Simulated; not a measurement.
Results of dielectric-dependent PBEsol hybrid (PAW) for BaTe (Pm-3m, No. 221, 2 atoms in the cell; start mp-2600; a measured phase of this formula has another space group).

Numerical settings: plane-wave cutoff 460 eV, 6×6×6 k mesh, Fermi–Dirac smearing 0.01 eV, exact-exchange fraction 0.113 as found, scalar-relativistic PAW data made under PBE.

Cell (relaxed with PBEsol):

```xyz
2
Lattice="4.1612 0.0000 0.0000 0.0000 4.1612 0.0000 0.0000 0.0000 4.1612" Properties=species:S:1:pos:R:3 pbc="T T T"
Ba     0.0000     0.0000     0.0000
Te     2.0806     2.0806     2.0806
```

Task: Give the computed band gap, smallest direct gap on the k points sampled and direct gap at Γ.

Result: 
- band gap: 1.21 eV (on the SCF k mesh)
- smallest direct gap on the k points sampled: 1.51 eV
- direct gap at Γ: 1.58 eV

Spin–orbit coupling is not included; with these elements it can move the gap by several tenths of an eV or more.

Computed values are for the static lattice.

Computing time: very roughly 15 core-minutes.

A start named mp-… is a Materials Project structure, which need not be a measured phase.

The program is a first-principles code.
